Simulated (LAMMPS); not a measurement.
Symmetric tilt boundaries about [001] in Al (fcc) at 0 K, each the lowest of many starting structures.

Model: classical force field (static), pair style eam/alloy, file Al_zhou.eam.alloy, run in LAMMPS.

```tsv
rotation (°)	energy	Σ	excess volume	plane
22.6	0.382 J/m²	13	0.30 Å	(510)
28.1	0.377 J/m²	17	0.32 Å	(410)
36.9	0.357 J/m²	5	0.36 Å	(310)
53.1	0.391 J/m²	5	0.38 Å	(210)
67.4	0.347 J/m²	13	0.32 Å	(320)
73.7	0.307 J/m²	25	0.30 Å	(430)
```

Caution (row 73.7): the lowest energy was reached by under three starts, so a lower structure may have been missed.
